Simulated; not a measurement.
```
CELL_PARAMETERS angstrom
     -0.68972     6.88150     7.48882
      5.14506     0.39328     6.22507
      5.10707     5.66812     0.44428
ATOMIC_POSITIONS crystal
  Sn 0.89875 0.99608 0.95003
  Sn 0.92622 0.94576 0.57239
  Sn 0.85476 0.52116 0.87724
  Sn 0.20841 0.50427 0.58051
  Sn 0.43354 0.07066 0.01806
  Si 0.54826 0.98389 0.48241
  Sn 0.37052 0.58036 0.08461
  Si 0.55806 0.48702 0.50453
  Sn 0.09525 0.09231 0.07834
  Sn 0.21949 0.09050 0.57687
  Sn 0.07869 0.49958 0.13643
  Si 0.30410 0.66875 0.72965
  Si 0.57243 0.18156 0.12619
  Si 0.60567 0.13296 0.61525
  Si 0.56013 0.66284 0.14749
  Sn 0.76573 0.58228 0.51999
```

Levels used, each named beside its values: PBE (plane waves to 420 eV, PAW); HSE06 (plane waves to 420 eV, PAW). Geometries and values that name no level are of the first. Scalar-relativistic, without spin–orbit coupling. Its k-point mesh 4×4×4, Fermi–Dirac width 0.01 eV. HSE06 ran on meshes of its own (3×3×3); its edges and gaps are taken over the mesh and over extra points off it, mostly where PBE has its edges.

Problem. Give the composition of this relaxed alloy cell, its volume, bond lengths and gap, and say whether it is still of the diamond type it started in.

Solution. A 16-atom cell of (Si,Sn) started in the diamond structure, site fractions Si 0.375, Sn 0.625, short-range order +0.07 in the first shell of the starting diamond sites, before relaxation changed the neighbours (0 is random, a negative value favours unlike neighbours), space group P1 at the end. It was relaxed first with the learned potential CHGNet and only then with PBE, so the loss of the diamond type may stem from that first step. A diamond-type minimum in PBE isn't ruled out, and the values below are for the distorted cell alone.
The volume per atom comes out as 26.91 Å³, the Sn–Sn bonds comes out as 3.162 Å on average, from 2.972 to 3.390 (16) and the Si–Sn bonds is 2.703 Å on average, from 2.600 to 2.981 (15). The Si–Si bonds comes out as 2.351 Å on average, from 2.322 to 2.391 (5) and the check of the structure type comes out as not passed: over a tenth of the atoms count other neighbours than the ideal type within 1.2 times their shortest bond (scaled by covalent radii), so no mixing enthalpy is given. The PBE gap over the mesh and listed points off it is closed, the bands overlapping, and the HSE06 gap (3×3×3 mesh) is closed.
